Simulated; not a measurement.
Band offset of MgTe/CdTe (001) on InSb by the potential line-up, from a (001) superlattice of 7 double layers of MgTe and 5 of CdTe (both in the zinc blende type), in-plane lattice that of InSb; the cell holds Mg7Te12Cd5 (MgTe held in this type, which need not be the stable form). Offsets are the edge of CdTe less that of MgTe.

Levels used, each named beside its values: PBE (plane waves to 420 eV, PAW); HSE06 (plane waves to 420 eV, PAW). Geometries and values that name no level are of the first. Scalar-relativistic, without spin–orbit coupling; with elements this heavy it can move edges by tenths of an eV. Its k-point mesh 5×5×1, Fermi–Dirac width 0.01 eV. HSE06 ran on meshes of its own (4×4×3); its edges and gaps are taken over the mesh and over extra points off it, mostly where PBE has its edges.

```tsv
quantity (eV)	MgTe	CdTe
valence edge over the bulk's mean potential (HSE06)	-0.932	-0.652
conduction edge over the same (HSE06)	2.086	0.743
```

In the superlattice the mean electrostatic potential energy in CdTe lies +0.267 eV against that in MgTe (PBE).

Question: Work out the offsets and the type of alignment.

Answer: Valence: -0.652 − (-0.932) + (+0.267) = +0.55 eV. Conduction: 0.743 − (2.086) + (+0.267) = -1.08 eV. The junction is type I (straddling).
